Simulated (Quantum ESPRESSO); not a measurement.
## Convergence test for B4C (R-3m, 15 atoms in the cell)

```
CELL_PARAMETERS angstrom
      2.81676     1.62625     4.02582
     -2.81676     1.62625     4.02582
      0.00000    -3.25251     4.02582
ATOMIC_POSITIONS crystal
  B  0.30862 0.80644 0.80644
  B  0.69138 0.19356 0.19356
  B  0.80644 0.30862 0.80644
  B  0.19356 0.69138 0.19356
  B  0.80644 0.80644 0.30862
  B  0.19356 0.19356 0.69138
  B  0.67011 0.99406 0.99406
  B  0.32989 0.00594 0.00594
  B  0.99406 0.67011 0.99406
  B  0.00594 0.32989 0.00594
  B  0.99406 0.99406 0.67011
  B  0.00594 0.00594 0.32989
  C  0.60986 0.60986 0.60986
  C  0.39014 0.39014 0.39014
  C  0.50000 0.50000 0.50000
```

Level of theory: LDA (PZ), GBRV 1.5 ultrasoft (LDA) pseudopotentials (plane waves; Quantum ESPRESSO).

The starting cell comes from a database of computed structures (which also holds hypothetical and non-ambient phases and stackings), without a prior relaxation at this level. It is an idealised ordered model, with all-boron B12 icosahedra and C–C–C chains; real boron carbide has mainly C–B–C chains and carbon in the icosahedra, so the gap here isn't that of the real material. In the base run (automatic 5 5 5 0 0 0), with a pressure of about -6 GPa the cell is away from its equilibrium volume at this level. Denser meshes give a smaller gap than the base run, so the base run's gap is not converged in the mesh.

Held fixed: ecutwfc = 40 Ry; ecutrho = 200 Ry; occupations = fixed; potentials = {B: b_lda_v1.4.uspp.F.UPF, C: c_lda_v1.2.uspp.F.UPF}; nbnd = 32; conv_thr = 1e-08 Ry; mixing_beta = 0.7.

ΔF is the free energy per atom less that of the last row (automatic 18 18 18 0 0 0).

```csv
K_POINTS,ΔF (meV/atom),pressure (GPa),largest force (eV/Å),gap on the mesh (eV),k-points,plane waves
automatic 1 1 1 0 0 0,77.6,-6.86,1.537,2.073,1,3189
automatic 2 2 2 0 0 0,19.8,-6.11,0.351,1.507,4,3190
automatic 3 3 3 0 0 0,-1.06,-6.46,0.170,1.673,6,3204
automatic 4 4 4 0 0 0,0.06,-6.45,0.192,1.515,13,3200
automatic 5 5 5 0 0 0,-0.03,-6.46,0.185,1.585,19,3214
automatic 6 6 6 0 0 0,0.00,-6.46,0.186,1.509,32,3204
automatic 7 7 7 0 0 0,0.00,-6.46,0.185,1.514,44,3211
automatic 8 8 8 0 0 0,0.00,-6.46,0.185,1.509,65,3214
automatic 10 10 10 0 0 0,0.00,-6.46,0.185,1.509,116,3214
automatic 12 12 12 0 0 0,0.00,-6.46,0.185,1.506,189,3216
automatic 14 14 14 0 0 0,0.00,-6.46,0.185,1.506,288,3223
automatic 18 18 18 0 0 0,0.00,-6.46,0.185,1.497,580,3230
```

The gap is read on the k-point mesh of the run and can differ from the gap over the whole zone at this level.
